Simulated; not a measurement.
Terminations of the (100) surface of germanium, measured from the surface '1 pair of surface atoms bonded, H on every dangling bond'. Atoms come from or go to: Br: ½ Br2(g), C: graphite, Cl: ½ Cl2(g), Ge: germanium, H: ½ H2(g), P: black phosphorus, Si: silicon. ΔE is the energy of forming the row's surface from that one (negative: more stable at these reservoirs); the vacuum level's shift is aligned on the shared bottom. No zero-point or thermal terms. These are constructed structures in small cells; real faces may alloy, dewet or reconstruct in larger ones, and not all known structures of the face are among them. Slabs of 20 Ge or substituted atoms per 2x1 cell, Fermi-Dirac smearing of 0.025 eV. Bottom of the slabs: built like the top, H on every dangling bond, free. Relaxed from the named starts with such symmetry as they have, on meshes of like density; energies extrapolated to zero smearing; spin only where a row says so; no spin-orbit coupling, no U. Brackets mark spin-polarised runs, whose order is one that fits the cell. Where a second, spin-polarised start was run, the lower counts. A dash marks a value that is undefined for that row (no clear gap, or no work function of a gapped slab) or was not read reliably on its mesh.

Computed with PBE (plane waves to 420 eV, PAW).

| surface | atoms added per 1x1 | ΔE per 1x1 (eV) | shift of the vacuum level (eV) | work function (eV) |
|---|---|---|---|---|
| unpaired: 0 pairs of surface atoms bonded, no caps (1 Ge–Ge bonds formed; like top atoms buckled by 0.8 Å) | -1 H | 0.51 | 0.05 | – |
| 1 pair of surface atoms bonded, P on one of 2 atoms under the surface, H on every dangling bond (like top atoms buckled by 0.5 Å) [spin start, no net moment] | -0.5 Ge, +0.5 P | 0.20 | -0.47 | 3.52 |
| 1 pair of surface atoms bonded, Si on the surface atoms and those under them, H on every dangling bond | -2 Ge, +2 Si | 0.01 | -0.02 | – |
| 1 pair of surface atoms bonded, Cl on a paired Ge at depth 0.0 Å, H on the other 1 dangling bonds | +0.5 Cl, -0.5 H | -0.73 | 0.99 | – |
| 1 pair of surface atoms bonded, Br on every dangling bond | +1 Br, -1 H | [?] | 1.18 | – |
| 1 pair of surface atoms bonded, C on one of 2 surface atoms, Cl on every dangling bond | +0.5 C, +1 Cl, -0.5 Ge, -1 H | [?] | 1.38 | – |

Fill in the missing entries.


- 1 pair of surface atoms bonded, Br on every dangling bond, ΔE per 1x1 (eV): -1.14
- 1 pair of surface atoms bonded, C on one of 2 surface atoms, Cl on every dangling bond, ΔE per 1x1 (eV): 0.16
